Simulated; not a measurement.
# Effect of Co → Cr on Co

Take Co (space group Fd-3m, No. 227; a = 6.409 Å; ferromagnetic; a cell from a computed database, its experimental status unchecked) as the base.

Now apply this change: every Co is replaced by Cr; the structure is relaxed again.

Computed with Kohn–Sham DFT with the PBEsol functional, run with PAW and 420 eV plane waves, spin-orbit coupling left out. Γ-centred 12×12×12 mesh, Fermi–Dirac width 0.05 eV, for the changed cell.

```json
{
  "volume_per_atom": "11.72 Å³ (base 10.97 Å³)",
  "space_group": "Fd-3m (No. 227) (base Fd-3m (No. 227))",
  "shortest_interatomic_distance": "231.7 pm (base 226.6 pm)",
  "band_gap": "zero (base zero)",
  "magnetic_state": "ferromagnetic (base ferromagnetic)"
}
```

Other magnetic orders, which the real material may have, were not ruled out. No phonon test of stability was made. As relaxed here, Cr is a hypothetical phase, not in the database extracts checked. Starting moments died away, wholly or in part, for Co → Cr; another magnetic solution may exist. This is not the structure that Co has at room temperature and ambient pressure.
